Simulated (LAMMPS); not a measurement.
Symmetric tilt boundaries about [001] in Mo (bcc) at 0 K, each the lowest of many starting structures.

Model: machine-learned potential (static), pair style snap, file Mo_Zuo_JPCA2020.snap; code LAMMPS.

| rotation (°) | energy | Σ | excess volume | plane |
|---|---|---|---|---|
| 22.6 | 1.78 J/m² | 13 | 0.26 Å | (510) |
| 36.9 | 1.66 J/m² | 5 | 0.27 Å | (310) |
| 53.1 | 1.88 J/m² | 5 | 0.23 Å | (210) |
| 67.4 | 1.79 J/m² | 13 | 0.21 Å | (320) |
| 73.7 | 1.55 J/m² | 25 | 0.16 Å | (430) |
